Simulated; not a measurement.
**Tl: response to strain**

Consider Tl in the hcp (Mg type) structure (space group P6_3/mmc, No. 194; a = 3.476 Å, c = 5.472 Å; relaxed with 0.1 eV smearing). Axes: x lies along a and z along c of the hexagonal cell.

Strains are applied to the cell and any free atomic positions relax.

Level of theory: PBEsol (PAW, scalar-relativistic without spin-orbit coupling).

Notes on the quantities. energy relative to the base: free energy F.

```tsv
change	energy relative to the base	volume per atom
base	0 meV/atom	28.63 Å³
tensor shear ε_xz = +0.57 %	+0.1 meV/atom	28.63 Å³
tensor shear ε_xz = +0.86 %	+0.2 meV/atom	28.63 Å³
tensor shear ε_xz = +1.14 %	?	28.62 Å³
tensor shear ε_xz = +1.71 %	?	28.62 Å³
tensor shear ε_xz = +1.43 %	+0.6 meV/atom	28.62 Å³
tensor shear ε_xz = +2.00 %	?	28.62 Å³
tensor shear ε_xz = +0.29 %	0.0 meV/atom	28.63 Å³
```

Task: Complete the table.

Result: 
- tensor shear ε_xz = +1.14 %, energy relative to the base: +0.4 meV/atom
- tensor shear ε_xz = +1.71 %, energy relative to the base: +0.9 meV/atom
- tensor shear ε_xz = +2.00 %, energy relative to the base: +1.3 meV/atom

Stability against distortions was not tested.
